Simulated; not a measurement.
## Step by step: reaction energy

Subject: the reaction energy. Reaction: S (Fddd) + Sn (white tin) → SnS (Pnma). The sign is products less reactants.

SnS (Pnma), 32 atoms in the cell, the relaxed perfect crystal repeated, atoms not moved again. Conventional cell: a = 11.147 Å, b = 3.998 Å, c = 4.266 Å, α = 90.00°, β = 90.00°, γ = 90.00°.

Method: PAW, neutral cells at 0 K with nuclei at rest, on structures from PBE+D3(BJ). The program runs with its PAW set soft_1. Larger cells are relaxed from a start prepared with the learned potential CHGNet, on a coarser mesh till forces fall under 0.03 eV/Å, which some starts already meet. Space groups of crystals are read within 0.01 Å. The runs are scalar-relativistic, without spin-orbit coupling.

Total energies of the cells in eV, at zero smearing width. They compare only within one column; the weights balance every element.

```tsv
cell	atoms	weight	PBE+D3(BJ)
SnS (Pnma)	32	+2	-110846.84672
S (Fddd)	32	−1	-28872.18946
Sn (white tin)	2	−16	-12049.25877
```

PBE+D3(BJ): 2 × (-110846.84672) − (-28872.18946) − 16 × (-12049.25877) = -33.364 eV; dividing by 32 gives -1.04 eV.

What follows from the PBE+D3(BJ) value: Per mole of the reaction as written, -1.043 eV × 96.485 = -100.6 kJ.
